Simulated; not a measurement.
# The (110) surface of tetragonal MoSi2 in its 1x1 cell (cut with top plane Mo + 2 Si, bottom plane Mo + 2 Si)

Calculation: PBE (plane waves to 420 eV, PAW).

Model: 12-atom slab, Mo4Si8, 6.8 Å thick at the start (thin: gaps and levels are the slab's own), 8x8x1 mesh, Fermi-Dirac 0.1 eV, dipole correction, all atoms relaxed; symmetry of the start imposed; no spin, no spin-orbit, no U.

| Property | Value |
|---|---|
| work function of the top face | 4.21 eV |
| energy released by relaxation | 0.16 eV |
| cost | roughly 4 core-minutes |
